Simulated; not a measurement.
A geometry from early in the relaxation of the (11-20) surface of WC-type WN in its 1x1 cell (cut with top plane N + W, bottom plane N + W), outermost plane spacing 1.43 Å in the ideal cut.

```
CELL_PARAMETERS angstrom
      2.90266     0.00000     0.00000
      0.00000     4.96759     0.00000
      0.00000     0.00000    26.50000
ATOMIC_POSITIONS crystal
  N  0.00000 0.17069 0.31172
  W  0.50000 0.47721 0.31659
  N  0.00000 0.67672 0.36429
  W  0.50000 0.00890 0.36220
  N  0.00000 0.16776 0.41824
  W  0.50000 0.50262 0.41722
  N  0.00000 0.66388 0.47251
  W  0.50000 0.99891 0.47225
  N  0.00000 0.16388 0.52749
  W  0.50000 0.49891 0.52775
  N  0.00000 0.66776 0.58176
  W  0.50000 0.00262 0.58278
  N  0.00000 0.17672 0.63571
  W  0.50000 0.50890 0.63780
  N  0.00000 0.67069 0.68828
  W  0.50000 0.97721 0.68341
```

Model: 16-atom slab, N8W8, 10.0 Å thick at the start (thin: gaps and levels are the slab's own), 13x8x1 mesh, Fermi-Dirac 0.1 eV, dipole correction, one frame; symmetry of the start imposed; no spin, no spin-orbit, no U.

Question: Which of the free atoms feel forces over three tenths of the largest in PBE, and what are they?

Answer: 

```csv
atom,Fx (eV/Å),Fy,Fz
W4,0.00,-0.24,-0.46
W14,0.00,-0.24,0.46
N5,0.00,-0.06,0.41
N11,0.00,-0.06,-0.41
N1,0.00,0.04,0.39
N15,0.00,0.04,-0.39
W8,0.00,-0.01,-0.34
W10,0.00,-0.01,0.34
W6,0.00,0.13,0.25
W12,0.00,0.13,-0.25
N3,0.00,0.09,-0.24
N13,0.00,0.09,0.24
```
